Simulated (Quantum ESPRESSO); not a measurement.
Quantum ESPRESSO run on La (Fm-3m, 1 atom in the cell): self-consistent single point.

Level of theory: PBEsol, spin-orbit coupling, PseudoDojo fully relativistic norm-conserving (PBESOL) pseudopotentials (plane waves; Quantum ESPRESSO 7.5).

```xyz
1
Lattice="-2.6600 0.0000 2.6600 0.0000 2.6600 2.6600 -2.6600 2.6600 0.0000" Properties=species:S:1:pos:R:3 pbc="T T T"
La     0.0000     0.0000     0.0000
```

Reference input (self-consistent single point, DFT, PBEsol, plane waves, PseudoDojo standard norm-conserving (PBESOL) pseudopotentials): ecutwfc = 110 Ry; occupations = smearing; smearing = cold; degauss = 0.0099958 Ry; potentials = {La: La.upf}; K_POINTS = automatic 7 7 7 0 0 0; conv_thr = 1e-10 Ry; mixing_beta = 0.5. This run's input differs from it in these lines:

```diff
@@ -17,2 +17,4 @@
   degauss = 0.0099958
+  noncolin = .true.
+  lspinorb = .true.
 /
```

Its files differ too (potentials: PseudoDojo fully relativistic norm-conserving (PBESOL)).

Output, abridged:

```
     Self-consistent Calculation

     iteration #  1     ecut=   110.00 Ry     beta= 0.50

     Threshold (ethr) on eigenvalues was too large:
     Diagonalizing with lowered threshold

     c_bands:  2 eigenvalues not converged
     c_bands:  4 eigenvalues not converged
     c_bands:  5 eigenvalues not converged
     c_bands:  2 eigenvalues not converged
     c_bands:  3 eigenvalues not converged
   [... 3 lines left out ...]
     c_bands:  3 eigenvalues not converged
     c_bands:  1 eigenvalues not converged
     c_bands:  2 eigenvalues not converged
     c_bands:  4 eigenvalues not converged

   [... lines left out ...]
   [... 5 lines left out ...]
     c_bands:  4 eigenvalues not converged
     c_bands:  1 eigenvalues not converged
     c_bands:  5 eigenvalues not converged
     c_bands:  4 eigenvalues not converged

     total energy              =     -70.26185297 Ry
     estimated scf accuracy    <       0.00002410 Ry

   [... 5 blocks of this kind left out ...]

     iteration #  9     ecut=   110.00 Ry     beta= 0.50
     c_bands:  1 eigenvalues not converged

     total energy              =     -70.26185944 Ry
     estimated scf accuracy    <          2.7E-10 Ry

     iteration # 10     ecut=   110.00 Ry     beta= 0.50
     End of self-consistent calculation

     the Fermi energy is    10.8476 ev

!    total energy              =     -70.26185944 Ry
     estimated scf accuracy    <          1.3E-13 Ry
     smearing contrib. (-TS)   =       0.00011260 Ry
     internal energy E=F+TS    =     -70.26197204 Ry

     convergence has been achieved in  10 iterations

     Forces acting on atoms (cartesian axes, Ry/au):

     atom    1 type  1   force =     0.00000000    0.00000000    0.00000000

     Total force =     0.000000     Total SCF correction =     0.000000

          total   stress  (Ry/bohr**3)                   (kbar)     P=      -29.87
  -0.00020308  -0.00000000   0.00000000          -29.87       -0.00        0.00
   0.00000000  -0.00020308   0.00000000            0.00      -29.87        0.00
  -0.00000000  -0.00000000  -0.00020308           -0.00       -0.00      -29.87

   JOB DONE.
```

The run converged in 10 iterations. Against the reference run the pressure hardly changes (-3.01 to -2.99 GPa).

The starting cell comes from a database of published, mostly measured structures (it also holds non-ambient and calculated ones), without a prior relaxation at this level.

Cost on one core of a shared machine: roughly 2 min.
